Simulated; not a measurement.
Band offsets of HgS less BeTe at a (111) junction, both in the zinc blende type (HgS held in this type, which need not be the stable form) on the lattice of BeTe, plain interfaces, from a 4/5 superlattice relaxed at PBE. Every level ran on that geometry; hybrids on coarser meshes.

Values marked by level come from PBE (plane waves to 420 eV, PAW); HSE06 (plane waves to 420 eV, PAW); HSE06 with spin-orbit coupling (plane waves to 420 eV, PAW). Geometries and values that name no level are of the first. Values not marked SOC have no spin–orbit coupling. Its k-point mesh 9×9×1, Fermi–Dirac width 0.01 eV. HSE06 ran on meshes of its own (6×6×2, 6×6×1); its edges and gaps are taken over the mesh and over extra points off it, mostly where PBE has its edges.

```json
[
 {"level": "HSE06", "valence offset (eV)": "-0.24", "conduction offset (eV)": "-2.76", "alignment": "–"},
 {"level": "HSE06+SOC", "valence offset (eV)": "-0.53", "conduction offset (eV)": "-2.72", "alignment": "type III"}
]
```

Why is there no PBE row?

PBE closes the gap, or all but closes it, in a layer or in the superlattice, so band counts don't tell its edges and its line-up can't be trusted.
